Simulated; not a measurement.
Structure of amorphous Si31O62 on 4H silicon carbide (0001) (periodic cell): The first 96 atoms are the crystal; the cell repeats, so the film has two interfaces. The lateral cell is the crystal's; the film's thickness and make-up were set by hand, and it can trade atoms with the crystal's faces. On the k-mesh used, a gap of only 0.08 eV parts the filled levels from the empty ones, too small to show in the broadened map below.

The film was packed at random, melted and quenched by ab initio MD while the crystal's atoms were held, annealed with the faces free, and all was then relaxed with DFT. The hot cell started wider than the set density and was brought back towards it in steps. It is a model cell: composition and starting density were chosen by hand. No dispersion term was used.

```
C48O62Si79
1.0
    9.28230     0.00000     0.00000
    0.00000    10.71820     0.00000
    0.00000     0.00000    24.75680
C Si O
48 79 62
Direct
  0.00149   0.17154   0.02304
  0.16757   0.41637   0.00694
  0.99775   0.67092   0.01293
  0.16121   0.92869   0.01221
  0.33825   0.16972   0.01999
  0.50245   0.42139   0.01628
  0.33127   0.67103   0.01979
  0.50009   0.91646   0.01503
  0.67887   0.16406   0.00575
  0.83096   0.42711   0.00525
  0.66315   0.68321   0.00952
  0.82843   0.91395   0.01471
  0.99580   0.00221   0.11578
  0.16679   0.25398   0.11466
  0.99951   0.50135   0.11127
  0.16626   0.75636   0.11291
  0.33261   0.00187   0.11446
  0.50267   0.25219   0.11153
  0.33187   0.50222   0.11228
  0.49935   0.75356   0.11740
  0.66466   0.00343   0.11511
  0.83131   0.25583   0.11269
  0.66656   0.50627   0.11075
  0.83134   0.75310   0.11569
  0.16556   0.08673   0.21592
  0.99793   0.33551   0.21560
  0.16578   0.58568   0.21491
  0.99860   0.83438   0.21660
  0.49725   0.08598   0.21680
  0.33178   0.33536   0.21529
  0.49876   0.58585   0.21541
  0.33218   0.83609   0.21792
  0.82952   0.08616   0.21595
  0.66481   0.33647   0.21492
  0.83243   0.58635   0.21551
  0.66575   0.83517   0.21892
  0.99779   0.00157   0.31328
  0.16237   0.25422   0.31956
  0.99691   0.50167   0.31593
  0.16536   0.75074   0.31877
  0.32819   0.00265   0.32019
  0.49522   0.25288   0.31934
  0.33524   0.50074   0.31634
  0.49872   0.75059   0.32192
  0.66104   0.99972   0.32120
  0.83159   0.25045   0.31919
  0.66604   0.50289   0.31509
  0.83301   0.75309   0.32343
  0.99434   0.00264   0.03941
  0.17110   0.25398   0.03795
  0.00047   0.50914   0.03184
  0.15879   0.75408   0.03262
  0.33300   0.00286   0.03714
  0.50876   0.25193   0.03091
  0.33176   0.50211   0.03319
  0.49628   0.75266   0.04204
  0.66679   0.00385   0.03890
  0.83364   0.25927   0.03538
  0.66659   0.51283   0.03108
  0.83901   0.74838   0.03932
  0.16579   0.08665   0.13914
  0.99936   0.33772   0.13825
  0.16496   0.58745   0.13698
  0.99879   0.83435   0.13994
  0.49814   0.08698   0.13916
  0.33471   0.33612   0.13770
  0.49888   0.58582   0.13844
  0.33085   0.83603   0.14061
  0.83022   0.08843   0.13918
  0.66539   0.33944   0.13705
  0.83393   0.58635   0.13819
  0.66675   0.83584   0.14118
  0.99854   0.00237   0.23954
  0.16379   0.25300   0.24203
  0.99880   0.50256   0.24009
  0.16508   0.75156   0.24194
  0.32996   0.00264   0.24279
  0.49740   0.25338   0.23984
  0.33269   0.50188   0.24019
  0.49795   0.75117   0.24324
  0.66344   0.00187   0.24152
  0.83200   0.25215   0.23994
  0.66556   0.50351   0.23958
  0.83377   0.75176   0.24368
  0.99901   0.16209   0.34657
  0.16541   0.42327   0.34418
  0.00074   0.66534   0.34481
  0.15743   0.91812   0.34293
  0.32582   0.17000   0.34454
  0.50200   0.42114   0.34232
  0.33083   0.66528   0.34358
  0.49086   0.91705   0.34633
  0.66291   0.16831   0.33065
  0.83132   0.41957   0.34009
  0.66659   0.66581   0.34536
  0.83749   0.92419   0.34460
  0.16569   0.35419   0.64427
  0.76239   0.08312   0.51634
  0.56305   0.61919   0.65197
  0.63282   0.34550   0.63956
  0.92317   0.75974   0.76589
  0.22648   0.13618   0.46417
  0.15216   0.37122   0.93447
  0.59886   0.06564   0.62154
  0.47663   0.95077   0.47564
  0.25723   0.50854   0.74655
  0.11598   0.88986   0.62366
  0.59950   0.10787   0.82804
  0.74596   0.34432   0.76518
  0.16999   0.55151   0.42438
  0.78767   0.36736   0.53012
  0.50477   0.67423   0.74192
  0.08764   0.08106   0.92159
  0.41258   0.83635   0.57938
  0.00856   0.03975   0.43413
  0.13000   0.95925   0.73746
  0.24125   0.38635   0.82411
  0.13398   0.38895   0.52325
  0.65685   0.79340   0.94939
  0.70903   0.64407   0.84770
  0.25882   0.10637   0.82185
  0.67413   0.49292   0.43342
  0.08510   0.14681   0.65860
  0.64462   0.92709   0.73246
  0.82950   0.42549   0.92822
  0.86717   0.73400   0.66687
  0.74817   0.15609   0.93301
  0.26652   0.01769   0.76792
  0.85702   0.69864   0.81833
  0.31057   0.64206   0.40991
  0.85647   0.95925   0.40853
  0.52922   0.47218   0.63845
  0.03759   0.86800   0.77801
  0.73808   0.05083   0.58170
  0.91444   0.10590   0.92231
  0.42697   0.12066   0.83683
  0.03290   0.07717   0.71472
  0.16728   0.21733   0.93049
  0.32287   0.18293   0.41048
  0.47318   0.71453   0.61293
  0.13189   0.48966   0.79343
  0.00322   0.28214   0.64844
  0.14670   0.03714   0.86178
  0.96229   0.80867   0.62331
  0.34647   0.04345   0.49428
  0.12960   0.92914   0.40885
  0.67005   0.63879   0.41228
  0.46360   0.82915   0.51680
  0.75461   0.37648   0.59467
  0.51468   0.82739   0.73465
  0.14722   0.95834   0.95459
  0.69450   0.47604   0.49854
  0.92313   0.04676   0.49630
  0.18143   0.51007   0.48756
  0.27053   0.41717   0.88757
  0.81615   0.42182   0.40700
  0.96339   0.66654   0.71479
  0.99775   0.41546   0.90837
  0.65000   0.02187   0.68271
  0.47627   0.90919   0.41260
  0.33034   0.64686   0.74513
  0.80057   0.88773   0.95639
  0.24594   0.21811   0.65898
  0.52738   0.42415   0.40948
  0.18892   0.41548   0.58550
  0.18054   0.87769   0.68531
  0.65583   0.07917   0.88819
  0.46903   0.96857   0.60641
  0.75216   0.52991   0.88733
  0.65842   0.22921   0.79556
  0.18886   0.24448   0.81191
  0.37295   0.41553   0.77933
  0.20381   0.46408   0.68728
  0.02576   0.63957   0.41105
  0.07841   0.03703   0.61235
  0.63184   0.01587   0.48482
  0.51080   0.88343   0.95712
  0.23490   0.83300   0.58323
  0.79660   0.83214   0.72124
  0.20992   0.26202   0.50311
  0.74199   0.30010   0.91059
  0.73597   0.23282   0.50743
  0.65833   0.98923   0.79092
  0.95937   0.38417   0.52248
  0.59565   0.62647   0.79596
  0.73797   0.65590   0.64135
  0.64424   0.75265   0.88590
  0.69583   0.33410   0.70069
  0.55162   0.21304   0.62465
```

Level of theory: PBE, scalar-relativistic without spin-orbit coupling (plane waves to 420 eV, PAW). Sampling: a 3×2×1 Γ-centred mesh; Fermi-Dirac width 0.01 eV; collinear spin, started from moments on atoms (at the end a net moment of 4.0 μB). On the 2D mesh stress components reach 0.6 GPa and force components 0.07 eV/Å. The crystal spans z = 0.1 to 8.6 Å (c = 24.8 Å).

The crystal's two faces differ, so a field can run across the layers.

The quench (nominally 430 K/ps over its main leg) was far faster than any real one, so the model tends to hold more defects than a real film. Values belong to this one cell and scatter from quench to quench.

log10 of the states by slice (weights in the atoms' Voronoi cells, binned by the atoms' height, so slices without atoms are blank; states per eV and 1 Å slice, plus 0.01; Gaussian width 0.15 eV), x = z in Å, y = E - EF in eV:

```
|@+%% @%#@ %+#+*#####*=*# |
|@+%% %%#@ %+*=*##*##*+*# |
|@+%% %##% #=*=+##**#*=*# |
|@=#% %##% #=*=+*#**#*=*# |
|%=#% %#*% #-+-+*#*##*=+# |
|%=#% %#*% *-+-=*#*##+=+* |
|%=#% %#*% *-=-=*#+##+=+* |
|%=#% %##% *-+:=**+#*===+ |
|%=#% %##% *:=.:-=-==::-+ |
|#:*# #**# +.-.-+*++*=:-= |
|*:** **+# =.-.=+***%=-=- |
|*:** **+# = : :==+=#-:-- |
|=.== =--= :      . -   . |
|     .  :                |
|: :: +-=* - :            |
|= -- *=+# =.:          . |
|#:+- =:-+ : .         .= |
|%-*+ =::- .           :+ |
|%.*= =--+ +=-         -= |
|# += +-+* **+..       :- |
|* =: -.-= +=-          = |
|%:*= +:-: :           .* |
|@-#+ *=== -..        .:* |
|@=#* #+** *:-      . .-# |
|@=%* %*## #-+... - *..-# |
|@=%# %*%% #=+..-.+.%-:=# |
|@=@# @#%% %-+ .: = *::=# |
|@=@% @#%% %-+..    :.:+# |
|@=@% @#@% @-*::.. .:.:+# |
|@=@% @%@@ @-%==++.+=:-*# |
|@=@% @%%@ @=@+***-#*++#% |
|@=@% @#%@ @=@*#*#++#**%% |
|@=@% @#%@ @=@###%*+%#*%% |
|@=@% @#%@ @+@#%%%%*@#*@% |
|@=@% @#%% @+@*%%#%*@%*@% |
|@=@% @#%% @+@*%@#%#%%#@% |
|@=%% @#%% @+@*%@#%#@%#@% |
|@=%# @#%% @+@*%@#@#@%*@% |
|@=%% %#%% @+@#%@#@%@%*%% |
|@=%% %#%% @+@#%@%@%@%*%% |
|@=%% %#%% %=%#%@%@%@%*%% |
|@=%% %#%% %=%*%@%%%@%*%% |
|@=%# %#%% %=#+#@%%%@%+%% |
```
Scale: ten equal steps from -2.000 (start of ' ') to 1.122 (end of '@'), in the order ' .:-=+*#%@'; x runs from 0.495 to 24.3, y from -6.00 (bottom) to 4.50 (top).

The film has filled gap states; no band offsets are read from this model.
